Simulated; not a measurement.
## (Ge,Sn) alloys, diamond start, 16-atom cells

Cells and atoms relaxed. Order is of the mixed sites (0 random, negative unlike neighbours favoured); cells of high symmetry are ordered arrangements. Enthalpies are against end members in the diamond type.

All values below come from PBE (plane waves to 420 eV, PAW). Spin–orbit coupling is left out. Gaps are read on a 4×4×4 k-mesh and a few further points alone, so a small gap may be a band crossing that the mesh misses. PBE gives no gap for pure Ge either, though real Ge is a semiconductor: the zeros don't show that the real alloys are metallic.

```tsv
site fractions	space group	order in the first shell	volume (Å³/atom)	mixing enthalpy (meV a site of the first mixed sublattice)	PBE gap (eV)
(1) Ge 0.062, Sn 0.938	F-43m	-0.07	35.95	13	0.00
(2) Ge 0.250, Sn 0.750	Cm	0.00	33.51	45	0.00
(3) Ge 0.375, Sn 0.625	C2	-0.07	31.86	54	0.00
(4) Ge 0.500, Sn 0.500	Cm	0.00	30.22	66	0.00
(5) Ge 0.500, Sn 0.500	R-3m	+0.50	30.37	101	0.00
(6) Ge 0.500, Sn 0.500	R-3m	-0.50	30.03	26	0.00
(7) Ge 0.500, Sn 0.500	Cm	0.00	30.24	66	0.00
(8) Ge 0.625, Sn 0.375	C2/m	+0.33	28.68	88	0.00
(9) Ge 0.625, Sn 0.375	Amm2	-0.60	28.45	43	0.00
(10) Ge 0.625, Sn 0.375	C2	+0.20	28.72	78	0.00
(11) Ge 0.688, Sn 0.312	P1	-0.02	27.85	60	0.00
(12) Ge 0.750, Sn 0.250	Cm	0.00	27.09	58	0.00
(13) Ge 0.875, Sn 0.125	Amm2	-0.14	25.44	31	0.12
```
